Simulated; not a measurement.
Given:

```
CELL_PARAMETERS angstrom
      2.45564     1.41777     4.85232
     -2.45564     1.41777     4.85232
      0.00000    -2.83553     4.85232
ATOMIC_POSITIONS crystal
  Be 0.75000 0.75000 0.75000
  Be 0.25000 0.25000 0.25000
  Sn 0.50000 0.50000 0.50000
  Sn 0.00000 0.00000 0.00000
  O  0.25000 0.56637 0.93363
  O  0.93363 0.25000 0.56637
  O  0.56637 0.93363 0.25000
  O  0.43363 0.06637 0.75000
  O  0.75000 0.43363 0.06637
  O  0.06637 0.75000 0.43363
```

No spin polarisation.

Computed with DFT with PBEsol, PAW potentials and a 420 eV plane-wave cutoff, scalar-relativistic without spin-orbit coupling. Settings: 8×8×8 k-points, 0.05 eV Fermi–Dirac smearing.

Q: What is the computed electron mass (principal values)?

A: 0.35, 0.36 and 0.36 mₑ.

Q: Predict the gap character.

A: Indirect, Γ–S₀ (88 % along) → Γ.

Q: Predict the band gap.

A: 2.57 eV.

Masses are band curvatures over ±0.01 Å⁻¹ around the edge. Swap products start from the parent's structure and symmetry; they can be hypothetical, and stability was not tested.
